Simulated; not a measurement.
# Effect of Al on a Ni site (antisite), symmetric start on AlNi

Consider an 8-atom supercell of AlNi in the CsCl type structure (space group Pm-3m, No. 221; a = 2.8622 Å; non-magnetic) at its relaxed geometry.

The change: one Ni atom is replaced by Al, atoms relaxed at fixed cell.

Method: PBEsol, PAW, cutoff 420 eV, no spin-orbit coupling. Settings: 8×8×8 k-points, 0.05 eV Fermi–Dirac smearing.

```tsv
quantity	base	changed	shift
energy gained by relaxation	–	0.00 eV	–
mean distance from the defect site to its nearest host atoms	2.48 Å	2.48 Å	0.00 Å
```

Other magnetic orders, which the real material may have, were not ruled out. In so small a cell the defect repeats every few ångströms: this is an ordered compound, not a dilute defect. The defect started on the symmetric site and kept its symmetry, which in this cell fixes every atom's position: both zeros in the table are forced by symmetry and don't show that Al fits the Ni site without strain. The strain shows as pressure instead: the fixed cell is left under 12.3 GPa of compression, against about zero for the base. A structure of lower symmetry may lie lower in energy. Starting moments died away, wholly or in part, for Al on a Ni site (antisite) and the base; another magnetic solution may exist. Spin-polarised in the final run: Al on a Ni site (antisite); the other runs are not. The defect cell is spin-polarised and ends with 0.0 μB.
